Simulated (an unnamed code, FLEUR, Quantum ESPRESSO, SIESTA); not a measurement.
**GeO2 (P4_2/mnm, 6 atoms in the cell) computed with different codes at matched settings**

Self-consistent single point.

```
GeO2
1.0
    4.38948     0.00000     0.00000
    0.00000     4.38948     0.00000
    0.00000     0.00000     2.86155
Ge O
2 4
Direct
  0.50000   0.50000   0.50000
  0.00000   0.00000   0.00000
  0.69423   0.69423   0.00000
  0.30577   0.30577   0.00000
  0.80577   0.19423   0.50000
  0.19423   0.80577   0.50000
```

Shared settings, as the unnamed code writes them: kpoints.mp_grid.grid = 7 7 10; magnetization.spin_orbit = true; scf.occupations.method = fermi_dirac; scf.occupations.width = 0.05 eV. Potentials and cutoffs stand in the table.

| code | model | pressure (GPa) | largest force (eV/Å) | gap on the mesh (eV) | cutoff |
|---|---|---|---|---|---|
| Quantum ESPRESSO | PBE, spin-orbit coupling, PseudoDojo fully relativistic norm-conserving (PBE) pseudopotentials | 13.94 | 0.104 | 1.976 | 85 Ry |
| SIESTA | GGA PBE with spin-orbit coupling, numerical atomic orbitals DZP, PseudoDojo PBE fully relativistic norm-conserving potentials (rewritten from UPF to PSML) | – | 0.201 | 1.622 | grid 350 Ry |
| unnamed code | PBE with spin-orbit coupling, PAW files | 13.92 without the Pulay correction for the finite cutoff, 14.54 with it | 0.119 | 1.967 | default |
| FLEUR | PBE, all-electron FLAPW (FLEUR), scalar-relativistic valence with spin-orbit coupling in second variation | – | – | 1.895 | Kmax 4.7 1/bohr |

A dash marks a value that a program does not give, or that is left out as unsure.

Gaps are read on the mesh.

The spread over the programs that give each value: pressure within 0.02 GPa if the unnamed code's is taken without its Pulay correction, which is far larger than this spread; largest force within 0.097 eV/Å; gap on the mesh within 0.354 eV.

SIESTA uses small atom-centred bases, whose incompleteness enters pressures, forces and empty levels differently from a plane-wave cutoff. FLEUR treats all electrons, but the usual bases taken here (sphere radii, linearisation, local orbitals, empty states) were not tested for convergence, so the values are no reference for the others. In the gap, SIESTA (by 0.349) lies more than 0.12 eV from the median of the plane-wave programs. In the force vectors, SIESTA (by 0.089) lies more than 0.08 eV/Å from the median of the plane-wave programs.

The starting cell comes from a database of computed structures (which also holds hypothetical and non-ambient phases and stackings), without a prior relaxation at this level. Its lattice was rescaled by a random factor within 2.5 % of one.

Keys are those of the unnamed code.
